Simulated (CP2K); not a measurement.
## A short convergence ladder for Y (P-3m1, 2 atoms in the cell)

```
Y
1.0
    3.63905     0.00000     0.00000
   -1.81953     3.15151     0.00000
    0.00000     0.00000     5.71281
Y
2
Direct
  0.33333   0.66667   0.25875
  0.66667   0.33333   0.75000
```

Base method: PBE, GPW, DZVP-MOLOPT-SR-GTH basis, GTH-PBE potentials (GTH_POTENTIALS) (CP2K 2026.2).

Base settings: CUTOFF = 500 Ry; REL_CUTOFF = 60 Ry; SMEAR/METHOD = GAUSSIAN; SIGMA = 0.1 eV; KPOINTS/SCHEME = MONKHORST-PACK 4 4 2; GAMMA_CENTERED = T; XC_FUNCTIONAL = PBE; Y/BASIS_SET = DZVP-MOLOPT-SR-GTH-q11; Y/POTENTIAL = GTH-PBE-q11; METHOD = GPW.

**The setting basis**

Level: DFT PBE, GPW, TZV2P-MOLOPT-SR-GTH basis, GTH-PBE potentials (GTH_POTENTIALS).

Moved along: Y/BASIS_SET. The two MOLOPT-PBE-GTH steps take their GTH-PBE potential from another file, POTENTIAL_UZH, so their differences from the other steps need not come from the basis alone.

The second cell is the first with its lattice scaled by 0.98.

The mesh stays at the base's, so the ladder's end is converged at best in this setting alone.

The sets are ordered by size and need not be nested.

Only quantities that move along the ladder and can be compared are tabulated.

```csv
basis (functions),energy of the compressed cell less the first (meV/atom),pressure (GPa),largest difference of a force vector from the last step's (eV/Å)
SZV-MOLOPT-SR-GTH-q11 (20),-19.77,-2.95,0.340
DZVP-MOLOPT-SR-GTH-q11 (52),33.31,1.29,0.009
TZVP-MOLOPT-PBE-GTH-q11 (70),31.07,1.17,0.002
TZVP-MOLOPT-SR-GTH-q11 (70),32.11,1.25,0.004
TZV2P-MOLOPT-PBE-GTH-q11 (84),31.30,1.20,0.001
TZV2P-MOLOPT-SR-GTH-q11 (84),31.30,1.19,0.000
```

Coarsest basis (functions) that holds the pressure within 1 GPa of the last step, with all finer ones: DZVP-MOLOPT-SR-GTH-q11 (52); the step before is off by 4.1 GPa.

Coarsest basis (functions) that holds the energy of the compressed cell less the first within 0.2 meV/atom of the last step, with all finer ones: TZV2P-MOLOPT-PBE-GTH-q11 (84); the step before is off by 0.81 meV/atom.

Coarsest basis (functions) that holds the forces within 0.02 eV/Å of the last step, with all finer ones: DZVP-MOLOPT-SR-GTH-q11 (52); the step before is off by 0.34 eV/Å.

On the base run: the starting cell has typed, rounded lattice constants, without a prior relaxation at this level. Its lattice was rescaled by up to half a per cent. One atom was moved a little off its site on purpose. Values carry the incompleteness of an atom-centred basis. Without a gap this mesh is coarse (it stands for a supercell whose shortest vector is 11 Å).
